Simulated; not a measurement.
A calculation on chalcopyrite LiInTe₂ returned lattice constant a 6.528 Å, lattice parameter c 12.793 Å, equilibrium volume per atom 34.08 Å³/atom, bulk modulus 23.4 GPa, cohesive energy 2.83 eV/atom.

For reference: equilibrium volume per atom 31.88 Å³/atom (measured, temperature not stated, not corrected to a static lattice, from a published cell, pressure not stated; as tabulated in Ma and Brik (2014), arXiv:1410.7489).

Problem. Which level of theory produced these numbers?
A. PBEsol-D3(BJ)
B. PBE
C. r²SCAN-D4
D. LDA

Solution. B, PBE

The others give: r²SCAN-D4 6.454 Å, 12.624 Å, 32.87 Å³/atom, 27.1 GPa, 3.00 eV/atom; PBEsol-D3(BJ) 6.280 Å, 12.453 Å, 30.70 Å³/atom, 29.8 GPa, 3.39 eV/atom; LDA 6.313 Å, 12.470 Å, 31.06 Å³/atom, 28.6 GPa, 3.45 eV/atom.

Unless a cell is named, each level is at its own relaxed cell.

The program's density-functional and Hartree–Fock values are scalar-relativistic unless marked +SOC, with PAW data made under PBE.
